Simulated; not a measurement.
LiGaO2 (model structure, started from the alpha NaFeO2 type, R-3m, No. 166, 4 atoms in the cell) was calculated with PBEsol (PAW).

Run with plane-wave cutoff 500 eV, 16×16×16 k mesh, Fermi–Dirac smearing 0.05 eV, scalar-relativistic PAW data made under PBE.

Cell (relaxed at this level):

```
GaLiO2
1.0
    1.45631     0.84080     4.81073
   -1.45631     0.84080     4.81073
    0.00000    -1.68160     4.81073
Ga Li O
1 1 2
Direct
  0.00000   0.00000   0.00000
  0.50000   0.50000   0.50000
  0.25811   0.25811   0.25811
  0.74189   0.74189   0.74189
```

Question: Give the computed band gap.

Answer: 
* **band gap**: 4.01 eV (on the SCF k mesh)

Note: the relaxation could raise the start's symmetry but not lower it, so the cell can be a saddle point.

Spin–orbit coupling is not included.

Computing time: around 3 core-minutes (rough).

A model structure was made by putting elements into a prototype or built by hand; it is no filed structure, need not be a known phase, and can be a saddle point held by its symmetry.
